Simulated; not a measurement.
Adsorption energy and surface dipole of N on the 1x1 (111) surface of fcc Rh, one in a 1x1 cell, started at the site 'hollow Rh-Rh-Rh over Rh at depth 2.2 Å', worked from the runs' numbers; total energies count from the potentials' own zero.

All values below come from PBE (plane waves to 420 eV, PAW).

Slab: 4 Rh atoms, 6.5 Å thick at the start under the adsorbate (thin: gaps and levels are the slab's own); k 12x12x1, smearing 0.1 eV, dipole-corrected; 2 atoms held, the rest relaxed; start symmetry kept, larger cells not searched; no spin, no spin-orbit, no U, no dispersion correction. At the end it is bonded to 3 Rh. In PBE it is, or lies within 0.03 eV of, the lowest of the starts that converged.

```json
[
 {"quantity": "slab with the adsorbate", "value": "-25992.828 eV"},
 {"quantity": "clean slab, same cell and mesh", "value": "-25609.923 eV"},
 {"quantity": "reference, ½ N2(g)", "value": "-384.013 eV"},
 {"quantity": "area of the cell", "value": "6.35 Å²"},
 {"quantity": "change of the step from the bottom to the top vacuum level", "value": "2.115 eV"}
]
```

What is the adsorption energy against this reference?

E(slab + adsorbate) − E(slab) − E(reference) = 1.11 eV, so in this state the adsorbate is less stable than in the reference, at a coverage of 15.74 a nm².

What dipole does adsorption add to the slab along the outward normal (Helmholtz relation, ε₀ = 0.005526 e/(V·Å))?

p = −ε₀·A·ΔV = -0.074 e·Å = -0.36 D; its negative end points to the vacuum, which raises the vacuum level.
